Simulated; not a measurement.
**A computed series for CsPbCl3: pressure series**

The reference is CsPbCl$_{3}$ in the cubic perovskite structure (space group Pm-3m, No. 221; a = 5.736 Å).

Cell and atoms are relaxed at each pressure.

Level of theory: PBE/PAW, spin-orbit coupling left out.

```tsv
pressure (GPa)	volume per atom (Å³/atom)
-2	42.598
-1	39.735
0	37.737
0.3	?
0.7	36.620
1.5	35.532
3	33.906
7.5	30.568
10	29.266
```

Task: Fit the third-order Birch–Murnaghan form P(V) = (3B₀/2)[(V₀/V)^(7/3) − (V₀/V)^(5/3)]·[1 + (3/4)(B₀′ − 4)((V₀/V)^(2/3) − 1)] (squares taken in P) to the rows shown and predict the withheld row.

Result: Least squares on the printed values gives V₀ = 37.738 Å³/atom, B₀ = 21.8 GPa, B₀′ = 4.6; this predicts 37.238 Å³/atom, and the run gives 37.234 Å³/atom, 0.004 lower.

Load acts through the strain it causes; cell and atoms are relaxed under it. Whether these cells are dynamically stable was not tested. Competing high-pressure phases were not computed. Many cubic perovskites are stable only at high temperature; tilts and polar distortions were not tested. This is not the structure that CsPbCl3 has at room temperature and ambient pressure.
